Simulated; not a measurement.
# Ni3Sn, pressure series

The parent structure is Ni3Sn (space group P6_3/mmc, No. 194; a = 5.2313 Å, c = 4.1926 Å; non-magnetic).

Cell and atoms are relaxed at each pressure.

All numbers come from PBEsol/PAW, no SOC.

```json
[
 {"P (GPa)": "-1.99", "V (Å³/atom)": "12.556"},
 {"P (GPa)": "-0.99", "V (Å³/atom)": "12.487"},
 {"P (GPa)": "0.30", "V (Å³/atom)": "12.401"},
 {"P (GPa)": "0.70", "V (Å³/atom)": "12.375"},
 {"P (GPa)": "1.50", "V (Å³/atom)": "12.325"},
 {"P (GPa)": "2.99", "V (Å³/atom)": "12.233"},
 {"P (GPa)": "5.00", "V (Å³/atom)": "12.116"},
 {"P (GPa)": "7.51", "V (Å³/atom)": "11.979"},
 {"P (GPa)": "10.01", "V (Å³/atom)": "11.850"}
]
```

**Question.** Fit a third-order Birch–Murnaghan equation of state.

**Answer.** Least squares on P(V) = (3B₀/2)[(V₀/V)^(7/3) − (V₀/V)^(5/3)]·[1 + (3/4)(B₀′ − 4)((V₀/V)^(2/3) − 1)] gives V₀ = 12.42 Å³/atom, B₀ = 189 GPa and B₀′ = 5.0.

Load acts through the strain it causes; cell and atoms are relaxed under it. No phonon test of stability was made. Competing high-pressure phases were not computed. Starting moments died away, wholly or in part, for the base; another magnetic solution may exist. The final runs are not spin-polarised.
